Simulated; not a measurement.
Consider NbN in the rock salt structure (space group Fm-3m, No. 225).

```cif
data_NNb
_chemical_formula_sum 'N1 Nb1'
_space_group_name_H-M_alt 'P 1'
_space_group_IT_number 1
_cell_length_a 3.11946
_cell_length_b 3.11946
_cell_length_c 3.11946
_cell_angle_alpha 60.000
_cell_angle_beta 60.000
_cell_angle_gamma 60.000
loop_
_space_group_symop_operation_xyz
  'x, y, z'
loop_
_atom_site_label
_atom_site_type_symbol
_atom_site_fract_x
_atom_site_fract_y
_atom_site_fract_z
_atom_site_occupancy
N1 N 0.00000 0.00000 0.00000 1
Nb1 Nb 0.50000 0.50000 0.50000 1
```

Level of theory: r2SCAN, PAW, cutoff 500 eV, without spin-orbit coupling, earlier PAW set.

One change was made to it. Results:

```csv
quantity,base,after
lattice parameter a,4.412 Å,4.404 Å
band gap,zero,zero
```

Problem. Which of these changes matches the shifts?
A) pressure 1.8 GPa
B) pressure 60 GPa
C) pressure −2 GPa
D) pressure 4.2 GPa
E) pressure 30 GPa

Solution. A, pressure 1.8 GPa. For comparison, the lattice parameter a in the other runs: pressure 30 GPa gives 4.298 Å; pressure −2 GPa gives 4.421 Å; pressure 4.2 GPa gives 4.393 Å; pressure 60 GPa gives 4.213 Å.

Load acts through the strain it causes; cell and atoms are relaxed under it. No phonon test of stability was made. Competing high-pressure phases were not computed. All final runs are without spin polarisation.
